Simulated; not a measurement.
We consider RuIn3 (P4₂/mnm, No. 136, 16 atoms in the cell; start mp-672326), described by PBEsol+SOC (PAW).

Numerical settings: plane-wave cutoff 520 eV, 6×6×6 k mesh, Fermi–Dirac smearing 0.01 eV, PAW data made under PBE.

Cell (relaxed with PBEsol):

Space group P4₂/mnm (No. 136); a = b = 6.983 Å, c = 7.234 Å, α = β = γ = 90.00°

```csv
atom,site,symmetry,x,y,z
In,4c,2/m..,0.0000,0.5000,0.0000
In,8j,..m,0.1563,0.1563,0.2374
Ru,4g,m.2m,0.3461,0.3461,0.5000
```

**Question.** Give the computed band gap, smallest direct gap on the k points sampled and Γ–Γ gap.

**Answer.** 
- band gap: 0.18 eV (indirect)
- smallest direct gap on the k points sampled: 0.61 eV
- Γ–Γ gap: 0.92 eV

Computed values are for the static lattice.

A start named mp-… is a Materials Project structure, which need not be a measured phase.

The program is a first-principles code.
